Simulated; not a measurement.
Starting structure for the (11-20) surface of hcp Zn in its 1x1 cell, outermost plane spacing 1.32 Å in the ideal cut.

```xyz
18
Lattice="4.5700 0.0000 0.0000 0.0000 5.0752 0.0000 0.0000 0.0000 27.0000" Properties=species:S:1:pos:R:3 pbc="T T T"
Zn     3.8083     3.8064     8.2230
Zn     0.7617     1.2688     8.2230
Zn     1.5233     3.8064     9.5423
Zn     3.0467     1.2688     9.5423
Zn     3.8083     3.8064    10.8615
Zn     0.7617     1.2688    10.8615
Zn     1.5233     3.8064    12.1808
Zn     3.0467     1.2688    12.1808
Zn     3.8083     3.8064    13.5000
Zn     0.7617     1.2688    13.5000
Zn     1.5233     3.8064    14.8192
Zn     3.0467     1.2688    14.8192
Zn     3.8083     3.8064    16.1385
Zn     0.7617     1.2688    16.1385
Zn     1.5233     3.8064    17.4577
Zn     3.0467     1.2688    17.4577
Zn     3.8083     3.8064    18.7770
Zn     0.7617     1.2688    18.7770
```

Level of theory: PBE (plane waves to 420 eV, PAW).

Model: 18-atom slab, 10.6 Å thick at the start, 8x8x1 mesh, Fermi-Dirac 0.1 eV, dipole correction, all atoms relaxed; symmetry of the start imposed; no spin, no spin-orbit, no U.

### Question
Which atoms move most when this structure relaxes, how far, and what energy is gained?

### Answer
the energy falls by 0.31 eV. Moves over a fifth of the largest (Å, atoms counted from 1):

```
atom     Δx    Δy     Δz
----  -----  ----  -----
Zn3    0.16  0.00  -0.16
Zn4   -0.16  0.00  -0.16
Zn15   0.16  0.00   0.16
Zn16  -0.16  0.00   0.16
Zn1    0.21  0.00  -0.03
Zn2   -0.21  0.00  -0.03
Zn17   0.21  0.00   0.03
Zn18  -0.21  0.00   0.03
Zn5    0.11  0.00  -0.01
Zn6   -0.11  0.00  -0.01
Zn13   0.11  0.00   0.01
Zn14  -0.11  0.00   0.01
Zn7    0.09  0.00  -0.04
Zn8   -0.09  0.00  -0.04
Zn11   0.09  0.00   0.04
Zn12  -0.09  0.00   0.04
Zn9    0.09  0.00   0.00
Zn10  -0.09  0.00   0.00
```

Even the middle plane (Zn9, Zn10) shifts by 0.09 Å along x, so this slab is too thin to have a bulk-like centre, and the sizes of the moves along x may differ at a thick crystal's surface.

Path of the relaxation:

```json
[
 {"step": "1", "E − E_final (eV)": "0.309", "largest force component (eV/Å)": "0.388"},
 {"step": "2", "E − E_final (eV)": "0.070", "largest force component (eV/Å)": "0.217"},
 {"step": "3", "E − E_final (eV)": "0.003", "largest force component (eV/Å)": "0.030"},
 {"step": "4", "E − E_final (eV)": "0.000", "largest force component (eV/Å)": "0.017"}
]
```
